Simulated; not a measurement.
Consider this model of molten Mo16Si32. The frame is taken from the liquid, at a set temperature of 2600 K (mean kinetic temperature of the stretch 2630 K), run with the CHGNet potential and a short-range wall. The volume is set by the preparation, not predicted. It is a model cell: composition and starting density were chosen by hand, and all elements were melted together. Levels lie close to the Fermi energy in this frame, and no moments were tried. The stretch lasted under a few ps.

```
CELL_PARAMETERS angstrom
      8.95609     0.00000     0.00000
      0.00000     8.95609     0.00000
      0.00000     0.00000     8.95609
ATOMIC_POSITIONS crystal
  Mo 0.16172 0.18559 0.69684
  Mo 0.46886 0.16940 0.18435
  Mo 0.83495 0.76540 0.62724
  Mo 0.74254 0.64039 0.35739
  Mo 0.93179 0.36896 0.33799
  Mo 0.78996 0.03109 0.24410
  Mo 0.04797 0.58033 0.20908
  Mo 0.48453 0.85636 0.77702
  Mo 0.63622 0.58457 0.85207
  Mo 0.06046 0.69406 0.90163
  Mo 0.36766 0.46766 0.14638
  Mo 0.92914 0.43132 0.72803
  Mo 0.28647 0.27804 0.44788
  Mo 0.70115 0.05255 0.71939
  Mo 0.04108 0.88199 0.23116
  Mo 0.18456 0.02453 0.94147
  Si 0.63036 0.47142 0.19644
  Si 0.04921 0.54036 0.50604
  Si 0.41748 0.07346 0.56203
  Si 0.86266 0.50767 0.02104
  Si 0.90759 0.97875 0.97066
  Si 0.23113 0.26158 0.12135
  Si 0.73881 0.29244 0.86423
  Si 0.24864 0.46000 0.65651
  Si 0.52369 0.87077 0.26458
  Si 0.19316 0.85293 0.75279
  Si 0.44327 0.12427 0.80709
  Si 0.72744 0.82763 0.88026
  Si 0.26388 0.00762 0.29321
  Si 0.26466 0.77311 0.08990
  Si 0.59908 0.23320 0.45292
  Si 0.68371 0.46669 0.59231
  Si 0.32901 0.60985 0.85945
  Si 0.75443 0.28240 0.14344
  Si 0.13076 0.38936 0.91757
  Si 0.82503 0.73903 0.13460
  Si 0.09043 0.79916 0.48393
  Si 0.29377 0.55811 0.39420
  Si 0.50611 0.63216 0.56627
  Si 0.35266 0.81844 0.47549
  Si 0.47059 0.35539 0.93122
  Si 0.97749 0.96744 0.74114
  Si 0.53076 0.70258 0.04487
  Si 0.86235 0.23039 0.57574
  Si 0.66344 0.94105 0.47975
  Si 0.00208 0.17093 0.17112
  Si 0.65179 0.08796 0.98221
  Si 0.01561 0.05447 0.46009
```

Level of theory: PBE, scalar-relativistic without spin-orbit coupling (plane waves to 420 eV, PAW). Sampling: one k-point at (1/4, 1/4, 1/4); Fermi-Dirac width 0.1 eV; no spin polarisation. One k-point is coarse where levels lie close to the Fermi energy, as here: forces can move by some tenths of an eV/Å on a denser mesh.

Q: What static pressure (without the ions' kinetic part) does the frame have on this sampling and cutoff?

A: 8.68 GPa

Q: Give the DFT forces beside those of the CHGNet potential, and the mean absolute difference of the components.

A: 
```tsv
atom	Fx	Fy	Fz	Fx CHGNet	Fy CHGNet	Fz CHGNet
Mo1	0.08	0.84	-0.25	-0.04	-0.16	-0.47
Mo2	2.33	-0.50	-0.28	3.02	-0.75	0.68
Mo3	-0.43	-1.91	-0.21	-0.65	-2.72	0.09
Mo4	0.72	1.85	3.01	0.03	2.15	3.86
Mo5	-1.29	-1.34	1.51	-2.16	-1.97	1.28
Mo6	-1.65	-0.28	0.26	-3.42	-0.92	0.98
Mo7	1.33	0.64	0.48	2.67	0.62	0.37
Mo8	-2.28	-2.25	-1.00	-2.52	-1.59	-1.50
Mo9	0.67	-3.50	-2.79	1.17	-5.16	-3.49
Mo10	-1.69	-0.63	1.47	-3.12	-0.80	2.60
Mo11	-0.49	4.21	-0.34	-0.45	5.79	-0.26
Mo12	0.70	2.46	0.73	1.09	2.77	1.70
Mo13	-0.13	-0.97	-2.34	-0.66	0.40	-3.42
Mo14	0.23	1.07	0.21	0.38	0.99	-0.80
Mo15	-0.01	-0.10	-1.23	-0.78	0.28	-2.65
Mo16	0.08	0.64	2.62	0.92	1.62	4.21
Si17	-2.34	1.42	0.73	-2.14	0.83	-0.07
Si18	-0.84	1.15	0.12	-0.57	1.76	-0.15
Si19	-0.14	-1.39	-0.15	-0.04	-1.37	0.34
Si20	0.06	-1.54	-1.49	0.31	-1.39	-2.02
Si21	-0.07	0.47	4.12	0.44	0.30	4.29
Si22	-1.50	-1.85	0.43	-2.70	-2.97	0.18
Si23	0.18	1.48	-0.34	-0.07	1.92	-0.53
Si24	0.04	-0.45	0.41	-0.60	-0.77	0.63
Si25	0.14	0.10	-1.10	0.57	0.67	-0.71
Si26	4.47	-1.56	-2.81	4.42	-1.24	-4.50
Si27	-1.79	1.74	1.72	-2.22	1.02	1.58
Si28	1.27	-0.65	0.17	1.19	0.21	0.71
Si29	1.52	1.24	-0.28	1.82	1.61	-0.18
Si30	-0.18	-0.53	-0.27	0.03	-0.84	0.10
Si31	-0.01	0.52	-0.25	0.18	-0.02	-0.75
Si32	1.58	-1.14	-0.93	1.86	-1.06	-0.70
Si33	0.31	0.21	-0.13	1.11	-0.04	0.53
Si34	0.80	-2.49	-1.40	0.89	-2.76	-1.12
Si35	-0.04	0.51	-0.21	0.22	0.84	0.06
Si36	-0.15	1.82	-1.66	0.17	2.42	-2.75
Si37	-0.51	-1.02	0.54	-0.31	-0.83	0.75
Si38	0.18	0.16	-0.12	0.19	0.34	0.03
Si39	0.10	0.96	0.96	-0.14	1.51	1.01
Si40	0.32	1.06	0.50	0.41	0.65	0.86
Si41	1.03	-1.03	-1.07	0.96	-0.29	-1.07
Si42	-1.13	1.49	-2.63	-0.39	1.39	-2.13
Si43	-2.19	2.32	2.99	-2.38	2.02	3.47
Si44	-0.20	-0.95	0.32	-0.14	-1.01	-0.34
Si45	0.31	-1.29	-0.46	0.50	-1.55	-0.80
Si46	1.22	-1.15	-0.69	1.55	-1.41	-1.49
Si47	-1.02	-1.14	2.06	-1.02	-1.72	2.38
Si48	0.45	1.28	-0.94	0.43	1.23	-0.77
```
(forces in eV/Å)
Mean absolute difference 0.471 eV/Å against an r.m.s. DFT component of 1.39 eV/Å.
